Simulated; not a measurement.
System: spinel ZnAl2O4. Method: PBEsol (PAW).

Numerical settings: plane-wave cutoff 520 eV, 8×8×8 k mesh, Fermi–Dirac smearing 0.01 eV, scalar-relativistic PAW data made under PBE.

The cell is scaled about its equilibrium volume:

Shape and atoms are relaxed at each volume.

```tsv
V (Å³/atom)	P (GPa)	direct gap at Γ (eV)
9.080	8.99	4.289
9.269	4.26	4.135
9.458	0.00	3.984
9.648	-3.83	3.839
9.837	-7.29	3.697
```

A straight line through the gaps at Γ against ln V gives a volume deformation potential dE_g(Γ)/d ln V of -7.4 eV: the gap at Γ widens under compression.
